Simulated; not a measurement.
Level of theory: PBE (plane waves to 420 eV, PAW).

Planar average of the electrostatic potential across the slab, in eV from the Fermi level, for CO on the 1x1 (110) surface of bcc W, one in a 1x1 cell, started at the site 'hollow W-W-W':

(z (Å), V (eV)): (5.20, 4.78); (5.49, 4.78); (5.78, 4.78); (6.07, 4.77); (6.36, 4.76); (6.64, 4.74); (6.93, 4.70); (7.22, 4.60); (7.51, 4.42); (7.80, 4.04); (8.09, 3.29); (8.38, 1.80); (8.67, -1.13); (8.96, -7.24); (9.24, -15.20); (9.53, -20.67); (9.82, -21.03); (10.11, -16.19); (10.40, -8.64); (10.69, -3.60); (10.98, -4.81); (11.27, -11.54); (11.56, -18.76); (11.84, -22.01); (12.13, -19.68); (12.42, -12.87); (12.71, -5.46); (13.00, -2.66); (13.29, -5.68); (13.58, -13.11); (13.87, -19.73); (14.16, -21.79); (14.44, -18.33); (14.73, -10.98); (15.02, -4.17); (15.31, -2.57); (15.60, -6.76); (15.89, -14.50); (16.18, -20.43); (16.47, -21.45); (16.76, -17.12); (17.04, -9.28); (17.33, -2.55); (17.62, -1.10); (17.91, -5.20); (18.20, -9.12); (18.49, -6.87); (18.78, -2.35); (19.07, -3.38); (19.36, -4.62); (19.64, -2.05); (19.93, 2.90); (20.22, 6.00); (20.51, 6.62); (20.80, 6.82); (21.09, 6.88); (21.38, 6.89); (21.67, 6.90); (21.96, 6.90); (22.24, 6.90); (22.53, 6.90); (22.82, 6.90); (23.11, 6.90); (23.40, 6.90); (23.69, 6.90)

Slab: 6 atoms, 6.6 Å thick at the start under the adsorbate (thin: gaps and levels are the slab's own); k 12x12x1, smearing 0.1 eV, dipole-corrected; 2 atoms held, the rest relaxed; symmetry of the start imposed; no spin, no spin-orbit, no U, no dispersion correction. At the end it is bonded to W. In PBE it is, or lies within 0.03 eV of, the lowest of the starts that converged.

Problem. The surface cell has an area of 7.17 Å². What dipole along the normal does the step between the two vacuum levels imply?

Solution. the top vacuum level lies 2.11 eV above the bottom one; p = −ε₀ A ΔV (ε₀ = 0.005526 e/(V·Å)) gives -0.08 e·Å a cell.
